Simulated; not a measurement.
# One CO on a slab of composition SnO2 (36 atoms a cell, 9.4 Å from the lowest to the highest atom), built from the crystal SnO2 of space group 136, at the in-plane lattice given, started with C 2.4 Å from Sn

Level of theory: PBE (plane waves to 420 eV, PAW).

Model: 38-atom slab, 3x3x1 mesh, Fermi-Dirac 0.025 eV, dipole correction, 12 atoms held, the rest relaxed from bulk-cut positions with small added displacements (so the energy released by relaxation includes the bare slab's own relaxation and the undoing of these displacements); no symmetry held; no spin, no spin-orbit, no U, no dispersion correction. At the end it is bonded to Sn. In PBE it is, or lies within 0.03 eV of, the lowest of the starts that converged.

End structure:

```xyz
38
Lattice="6.4150 0.0000 0.0000 0.0000 6.7385 0.0000 0.0000 0.0000 29.0000" Properties=species:S:1:pos:R:3 pbc="T T T"
Sn     1.6038     1.6846     9.3075
Sn     0.0000     5.0539     9.3075
O      1.6038     3.7464     9.3075
O      1.6038     6.3613     9.3075
O      0.0000     1.6846     8.0000
O      0.0000     1.6846    10.6149
Sn     1.5966     5.0541    12.6673
Sn    -0.0002     1.6845    12.7452
O      1.6013     0.3586    12.7014
O      1.6021     3.0110    12.7064
O     -0.0004     5.0521    11.3587
O     -0.0002     5.0557    14.0293
Sn     1.6070     1.6853    16.2918
Sn    -0.0009     5.0527    16.0744
O      1.6186     3.8004    16.2908
O      1.6146     6.3095    16.2976
O     -0.0006     1.6805    14.8286
O     -0.0014     1.6926    17.5029
Sn     4.8113     1.6846     9.3075
Sn     3.2075     5.0539     9.3075
O      4.8113     3.7464     9.3075
O      4.8113     6.3613     9.3075
O      3.2075     1.6846     8.0000
O      3.2075     1.6846    10.6149
Sn     4.8175     5.0539    12.6686
Sn     3.2072     1.6843    12.7395
O      4.8123     0.3582    12.7009
O      4.8117     3.0110    12.7058
O      3.2071     5.0526    11.3592
O      3.2065     5.0572    13.9884
Sn     4.8054     1.6856    16.2916
Sn     3.2064     5.0575    15.9886
O      4.7956     3.7992    16.2823
O      4.7976     6.3082    16.3024
O      3.2070     1.6794    14.8189
O      3.2061     1.6874    17.5038
C      0.0031     5.0432    18.6507
O     -0.0002     5.0396    19.7800
```

```
Quantity                                                                                                                 Value
--------------------------------------------------------------------------------------  --------------------------------------
adsorption energy against CO(g)                                                                                       -0.37 eV
change of the step from the bottom to the top vacuum level, against the clean slab                                    -0.91 eV
energy released by relaxation                                                                                          1.29 eV
height of the binding atom over the mean of the host atoms within 0.3 Å of the top one                                 1.147 Å
nearest host atoms of the binding atom                                                  Sn at 2.58 Å, O at 3.12 Å, O at 3.12 Å
largest move of a host atom from the start                                                                              0.28 Å
cost                                                                                              very roughly 25 core-minutes
```

A negative adsorption energy means that the adsorbate is more stable on the surface than in its reference.
